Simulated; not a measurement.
Reference: CdS (P6_3mc), PBE with spin-orbit coupling, rigid bands (plane waves, PAW); axes and stresses refer to this cell.

```
CELL_PARAMETERS angstrom
      4.12381     0.00000     0.00000
     -2.06191     3.57133     0.00000
      0.00000     0.00000     6.71000
ATOMIC_POSITIONS crystal
  Cd 0.33333 0.66667 0.99925
  Cd 0.66667 0.33333 0.49925
  S  0.33333 0.66667 0.37575
  S  0.66667 0.33333 0.87575
```

band gap: 1.22 eV
Seebeck coefficient, p-type 1e19 cm⁻³: 382 μV/K
hole mass along x: 1.19 mₑ

Problem. After one change the values are band gap 1.11 eV; Seebeck coefficient, p-type 1e19 cm⁻³ 315 μV/K; hole mass along x 1.63 mₑ. Name the change that produced these shifts.
A. biaxial stress in the c plane of -1.6 GPa (compression positive)
B. biaxial stress in the c plane of -3.2 GPa (compression positive)
C. hydrostatic pressure of 0.8 GPa (compression positive)
D. hydrostatic pressure of -2.4 GPa (compression positive)

Solution. B, biaxial stress in the c plane of -3.2 GPa (compression positive)

Masses are for dilute carriers at 300 K, harmonic means over directions unless an axis is named. Seebeck coefficients are for the stated density at 300 K, with one relaxation time for all states and whether or not that doping can be reached. Stresses and pressures are the targets of the relaxation.  The structure type is held under load, also where the real crystal would transform.
